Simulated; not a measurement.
Start of a relaxation of (Si,Ge) alloy cell GeSi (diamond start), prepared with a machine-learned potential:

```yaml
crystal:
  lattice:
    - [-5.61514, 5.61715, 5.61723]
    - [5.61458, -5.61275, 5.61227]
    - [5.61500, 5.61262, -5.61283]
  atoms:
    - { symbol: Si, position: [0.00176, 0.24709, 0.75280] }
    - { symbol: Si, position: [0.99610, 0.50337, 0.49793] }
    - { symbol: Si, position: [0.99520, 0.74202, 0.24057] }
    - { symbol: Ge, position: [0.24439, 0.99492, 0.75064] }
    - { symbol: Si, position: [0.00178, 0.99710, 0.99856] }
    - { symbol: Ge, position: [0.24724, 0.24970, 0.49348] }
    - { symbol: Ge, position: [0.24406, 0.49478, 0.24525] }
    - { symbol: Ge, position: [0.49592, 0.75220, 0.75125] }
    - { symbol: Ge, position: [0.24764, 0.74884, 0.99909] }
    - { symbol: Ge, position: [0.50226, 0.00202, 0.49655] }
    - { symbol: Ge, position: [0.50197, 0.25168, 0.25688] }
    - { symbol: Si, position: [0.76080, 0.50807, 0.75221] }
    - { symbol: Ge, position: [0.49622, 0.50145, 0.00211] }
    - { symbol: Si, position: [0.75952, 0.75164, 0.50729] }
    - { symbol: Si, position: [0.74848, 0.00155, 0.25176] }
    - { symbol: Si, position: [0.75915, 0.25677, 0.00663] }
    - { symbol: Si, position: [0.24209, 0.49528, 0.99491] }
    - { symbol: Si, position: [0.24036, 0.74206, 0.74476] }
    - { symbol: Ge, position: [0.24265, 0.99257, 0.49333] }
    - { symbol: Ge, position: [0.50471, 0.24889, 0.00109] }
    - { symbol: Si, position: [0.24416, 0.24284, 0.23971] }
    - { symbol: Ge, position: [0.50675, 0.50024, 0.75005] }
    - { symbol: Ge, position: [0.50482, 0.74759, 0.49755] }
    - { symbol: Ge, position: [0.75595, 0.00512, 0.00581] }
    - { symbol: Si, position: [0.50122, 0.99828, 0.24487] }
    - { symbol: Ge, position: [0.75616, 0.25630, 0.75535] }
    - { symbol: Si, position: [0.75710, 0.50667, 0.50654] }
    - { symbol: Si, position: [0.99845, 0.75126, 0.99996] }
    - { symbol: Ge, position: [0.75596, 0.75593, 0.25627] }
    - { symbol: Si, position: [0.99573, 0.99991, 0.75345] }
    - { symbol: Ge, position: [0.99461, 0.25167, 0.50135] }
    - { symbol: Si, position: [0.99680, 0.50221, 0.25201] }
```

Level of theory: PBE (plane waves to 420 eV, PAW). No spin–orbit coupling. Its k-point mesh 3×3×3, Fermi–Dirac width 0.01 eV.

Held fixed: nothing of the cell; free forces relaxed under 0.03 eV/Å.

**Question.** What does it relax into, and how much energy is released?

**Answer.** The energy falls by 0.041 eV, and the end has space group P1.

```yaml
crystal:
  lattice:
    - [-5.60365, 5.60198, 5.60173]
    - [5.60266, -5.60284, 5.60160]
    - [5.60253, 5.60172, -5.60259]
  atoms:
    - { symbol: Si, position: [0.00259, 0.24851, 0.75298] }
    - { symbol: Si, position: [0.99769, 0.50335, 0.49893] }
    - { symbol: Si, position: [0.99661, 0.74407, 0.24270] }
    - { symbol: Ge, position: [0.24405, 0.99452, 0.74865] }
    - { symbol: Si, position: [0.00198, 0.99819, 0.99957] }
    - { symbol: Ge, position: [0.24630, 0.24785, 0.49302] }
    - { symbol: Ge, position: [0.24316, 0.49363, 0.24395] }
    - { symbol: Ge, position: [0.49711, 0.75218, 0.75074] }
    - { symbol: Ge, position: [0.24726, 0.74782, 0.99828] }
    - { symbol: Ge, position: [0.50333, 0.00113, 0.49732] }
    - { symbol: Ge, position: [0.50307, 0.25214, 0.25670] }
    - { symbol: Si, position: [0.75791, 0.50683, 0.75201] }
    - { symbol: Ge, position: [0.49724, 0.50038, 0.00102] }
    - { symbol: Si, position: [0.75651, 0.75141, 0.50615] }
    - { symbol: Si, position: [0.74832, 0.00164, 0.25193] }
    - { symbol: Si, position: [0.75571, 0.25567, 0.00539] }
    - { symbol: Si, position: [0.24442, 0.49524, 0.99543] }
    - { symbol: Si, position: [0.24314, 0.74446, 0.74555] }
    - { symbol: Ge, position: [0.24442, 0.99287, 0.49279] }
    - { symbol: Ge, position: [0.50330, 0.24879, 0.00123] }
    - { symbol: Si, position: [0.24570, 0.24426, 0.24313] }
    - { symbol: Ge, position: [0.50440, 0.50006, 0.74859] }
    - { symbol: Ge, position: [0.50321, 0.74736, 0.49753] }
    - { symbol: Ge, position: [0.75575, 0.00597, 0.00601] }
    - { symbol: Si, position: [0.50212, 0.99884, 0.24758] }
    - { symbol: Ge, position: [0.75725, 0.25730, 0.75611] }
    - { symbol: Si, position: [0.75601, 0.50606, 0.50597] }
    - { symbol: Si, position: [0.99807, 0.75117, 0.00000] }
    - { symbol: Ge, position: [0.75449, 0.75467, 0.25585] }
    - { symbol: Si, position: [0.99692, 0.99998, 0.75261] }
    - { symbol: Ge, position: [0.99539, 0.25241, 0.50138] }
    - { symbol: Si, position: [0.99654, 0.50126, 0.25092] }
```
